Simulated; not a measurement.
Ni on the Ga site + N vacancy in wurtzite GaN (the name describes the start): one set of geometries, relaxed with PBE, evaluated (PAW, plane waves to 420 eV, 500 eV under r2SCAN) with PBE, r2SCAN.

Details: 96-site cell; 2×2×2 shifted k-points; start: the Ga site; N 1.97 Å away; charged states image-corrected; no Hubbard U; energies good to tenths of an eV; relaxed from one start, so a lower configuration may exist; flagged in the runs: a host whose relaxation on this sampling wasn't shown to rest, a strain field that reaches the edge of the cell.

```csv
quantity,PBE,r2SCAN
host gap (eV),1.71,[?]
ε(+2/+1) above the VBM (eV),0.34,not settled
ε(+1/0) above the VBM (eV),0.55,[?]
ε(0/−1) above the VBM (eV),1.47,[?]
largest moment on one atom at charge +1 (μB),1.38,[?]
"neutral formation energy against alpha gallium, N2 molecule in a box, fcc Ni, ferromagnetic (eV)",4.63,[?]
largest moment on one atom at charge 0 (μB),1.23,[?]
largest moment on one atom at charge −1 (μB),0.76,[?]
```

Question: Given the lower rungs, what does r2SCAN give?

Answer: 
- host gap (eV), r2SCAN: 2.12
- ε(+1/0) above the VBM (eV), r2SCAN: 0.68
- ε(0/−1) above the VBM (eV), r2SCAN: 1.97
- largest moment on one atom at charge +1 (μB), r2SCAN: 1.52
- neutral formation energy against alpha gallium, N2 molecule in a box, fcc Ni, ferromagnetic (eV), r2SCAN: 5.06
- largest moment on one atom at charge 0 (μB), r2SCAN: 1.40
- largest moment on one atom at charge −1 (μB), r2SCAN: 0.95

The program is a code for electronic structure.
